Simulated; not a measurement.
System: CsCl-type NiAl. Method: LDA (PAW).

Run with plane-wave cutoff 520 eV, 22×22×22 k mesh, Fermi–Dirac smearing of 0.075 eV width (set automatically), no spin polarisation, scalar-relativistic PAW data made under PBE.

Computed at the level's own relaxed cell.

```
CELL_PARAMETERS angstrom
      2.83248     0.00000     0.00000
      0.00000     2.83248     0.00000
      0.00000     0.00000     2.83248
ATOMIC_POSITIONS crystal
  Al 0.50000 0.50000 0.50000
  Ni 0.00000 0.00000 0.00000
```

Give the elastic tensor (Voigt notation, GPa, ions relaxed, in the Cartesian axes of the cell as printed).


```
  241.8   158.1   158.1     0.0     0.0     0.0
  158.1   241.8   158.1     0.0     0.0     0.0
  158.1   158.1   241.8     0.0     0.0     0.0
    0.0     0.0     0.0   133.6     0.0     0.0
    0.0     0.0     0.0     0.0   133.6     0.0
    0.0     0.0     0.0     0.0     0.0   133.6
```

Static lattice: no zero-point or thermal effects.
